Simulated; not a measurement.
The structure below was relaxed with plane-wave PAW DFT at the PBE level (unnamed code 420 eV), scalar-relativistic without spin-orbit coupling.

```xyz
8
Lattice="3.7779 0.0000 0.0000 -1.8889 3.2717 0.0000 0.0000 0.0000 12.3615" Properties=species:S:1:pos:R:3 pbc="T T T"
Pb     0.0000     0.0000    12.3599
Pb     0.0000     0.0000     6.1792
Pb     0.0000     2.1811     3.0858
Pb     1.8889     1.0906     9.2665
C      0.0000     0.0000     2.3123
C      0.0000     0.0000     8.4930
C      0.0000     2.1811     5.4119
C      1.8889     1.0906    11.5926
```

Q: Find the space group and the Wyckoff positions.

A: Space group P6₃mc (No. 186); a = 3.7779 Å, b = 3.7779 Å, c = 12.3615 Å, α = 90.00°, β = 90.00°, γ = 120.00°

```tsv
atom	site	symmetry	x	y	z
Pb	2a	3m.	0.0000	0.0000	0.4999
Pb	2b	3m.	0.3333	0.6667	0.2496
C	2a	3m.	0.0000	0.0000	0.1871
C	2b	3m.	0.3333	0.6667	0.4378
```

Q: Describe the coordination.

A: The crystal has 8 atoms in its conventional cell. Lattice parameters: a = 3.7779 Å, b = 3.7779 Å, c = 12.3615 Å, α = 90.00°, β = 90.00°, γ = 120.00°. Pb1 is surrounded by 4 C at 2.312–2.314 Å (tetrahedral). Pb2 sees 4 C at 2.314–2.326 Å (tetrahedral). C1 sees 4 Pb at 2.314 Å (tetrahedral). C2 sees 4 Pb at 2.312–2.326 Å (tetrahedral). (Neighbours: up to the widest gap in distance over summed covalent radii, below 1.35, at either atom; cation-cation and far metal-metal contacts left out.)

Spin-orbit coupling, missing from the scalar runs, can matter with Pb. Stability against distortions was not tested. The final runs are not spin-polarised. The cell was made from SiC by this change: Si → Pb; the result is a hypothetical phase, not in the database extracts checked.
